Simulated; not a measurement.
**By hand: energy of one form of C over another**

This concerns the energy of one form of C over another. The value is E(A) − E(B), in meV per atom.

A: C (P6₂22), 3 atoms in the cell; this is a structure built by hand that this text hasn't matched to a measured one.
```
C
1.0
    2.60538     0.00000     0.00000
   -1.30269     2.25633     0.00000
    0.00000     0.00000     2.80033
C
3
Cartesian
  1.30269   0.00000   0.00000
 -0.65135   1.12816   1.86689
  0.65135   1.12816   0.93344
```

B: C (diamond, Fd-3m), 2 atoms in the cell. Conventional cell: a = 3.5716 Å, b = 3.5716 Å, c = 3.5716 Å, α = 90.00°, β = 90.00°, γ = 90.00°.

The program with PAW potentials; structures come from PBE relaxations, nuclei static, no net charge. The program runs with its default PAW set. A dispersion term (D3(BJ), or D4 for r2SCAN) was computed beside these levels and is taken off wherever the name lacks it. No phonons were computed, so the higher form may be unstable once its symmetry is let go.

Total energies of the cells in eV, at zero smearing width. They compare only within one column; the weights balance every element.

```json
[
 {"cell": "A: C (P6₂22)", "atoms": "3", "weight": "+1", "PBE": "-749.07131"},
 {"cell": "B: C (diamond)", "atoms": "2", "weight": "−3/2", "PBE": "-501.61578"}
]
```

PBE: (-749.07131) − 3/2 × (-501.61578) = 3.352 eV; dividing by 3 atoms gives 1117 meV/atom.

What follows from the PBE value: Against the thermal energy at 300 K, k_BT = 25.9 meV, the difference of 1117.5 meV per atom is 43 k_BT. To turn the order at 1000 K, where k_BT = 86.2 meV, the higher one would need 13 k_B per atom more entropy.
